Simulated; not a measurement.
# A short convergence ladder for Fe3Si (Fm-3m, 4 atoms in the cell)

```xyz
4
Lattice="0.0000 2.7996 2.7996 2.7996 0.0000 2.7996 2.7996 2.7996 0.0000" Properties=species:S:1:pos:R:3 pbc="T T T"
Fe     4.1994     4.1994     4.1994
Fe     1.3998     1.3998     1.3998
Fe     2.7996     2.7996     2.7996
Si     0.0000     0.0000     0.0000
```
Moments meant for the start (each program seeds them in its own way; μB, in the order of the atoms Fe Fe Fe Si): 4.0 4.0 4.0 0.0.

Base method: LDA (PW92), default PAW files made with PBE (plane waves).

Base settings: basis.ecutwfc = 420 eV; kpoints.mp_grid.grid = 10 10 10; hamiltonian.xc = lda; hamiltonian.pseudopotentials = {kind: paw} (the program's default PAW files); magnetization.spin_polarized = true; scf.occupations.method = gaussian; scf.occupations.width = 0.1 eV.

Core times come from one kind of shared machine, to one figure; runs under 30 s give none.

**The force threshold of a relaxation**

On Fe3Si (I4mm, 4 atoms in the cell): one atom moved by 0.15 angstrom.

In this ladder: relax = atoms.

The mesh stays at the base's, so the ladder's end is converged at best in this setting alone.

Only quantities that move along the ladder and can be compared are tabulated.

| relax.f_tol | largest force left (eV/Å) | relaxation steps | core time / last (rough) |
|---|---|---|---|
| 0.2 eV/Å | 0.0085 | 4 | 0.7 |
| 0.1 eV/Å | 0.0085 | 4 | 0.7 |
| 0.05 eV/Å | 0.0085 | 4 | 0.7 |
| 0.03 eV/Å | 0.0085 | 4 | 0.6 |
| 0.02 eV/Å | 0.0085 | 4 | 0.6 |
| 0.01 eV/Å | 0.0085 | 4 | 0.6 |
| 0.005 eV/Å | 0.0002 | 5 | 0.8 |
| 0.002 eV/Å | 0.0001 | 5 | 0.8 |
| 0.001 eV/Å | 0.0001 | 6 | 1 |

Coarsest relax.f_tol that holds the largest force left within 0.005 eV/Å of the last step, with all finer ones: 0.005 eV/Å; the step before is off by 0.0084 eV/Å.

On the base run: the starting cell comes from a database of computed structures (which also holds hypothetical and non-ambient phases and stackings), without a prior relaxation at this level. Its lattice was rescaled by up to half a per cent. The magnetic order is the one reached from the typed start; others were not searched systematically. In the base run, with a pressure of about -16 GPa the cell is away from its equilibrium volume at this level.

Keys are those of the program.
